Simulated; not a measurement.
The parent structure is KNbO3 (space group P4mm, No. 99; a = 3.993 Å, c = 4.223 Å).

(Cell as relaxed with PBE.)

Levels (PAW): PBE (420 eV, spin-orbit coupling left out); r2SCAN (500 eV, without spin-orbit coupling).

Each level relaxes its own structure.

```json
[
 {"base": "volume per atom", "PBE": "13.46 Å³", "r2SCAN": "12.98 Å³"},
 {"base": "lattice parameter a", "PBE": "3.993 Å", "r2SCAN": "3.975 Å"}
]
```

Now apply this change: the cell is scaled by 0.9828 in all directions, atoms relaxed at fixed cell.

```tsv
quantity	PBE	r2SCAN
pressure (mean of the normal stresses, compression positive)	7.58 GPa	[?]
energy relative to the base (free energy F)	+15 meV/atom	[?]
largest internal atomic displacement	0.036 Å	[?]
```

Task: Given the PBE results, estimate those of r2SCAN.

Result: 
- pressure (mean of the normal stresses, compression positive), r2SCAN: 9.26 GPa
- energy relative to the base (free energy F), r2SCAN: +18 meV/atom
- largest internal atomic displacement, r2SCAN: 0.032 Å

PBE's pressure lies 1.674 GPa below r2SCAN's; PBE's energy relative to the base lies 2.6 meV/atom below r2SCAN's. Neither level is exact; r2SCAN is the comparison here, not a measurement.

The cells carry an imposed strain or load. No phonon test of stability was made. This is not the structure that KNbO3 has at room temperature and ambient pressure.
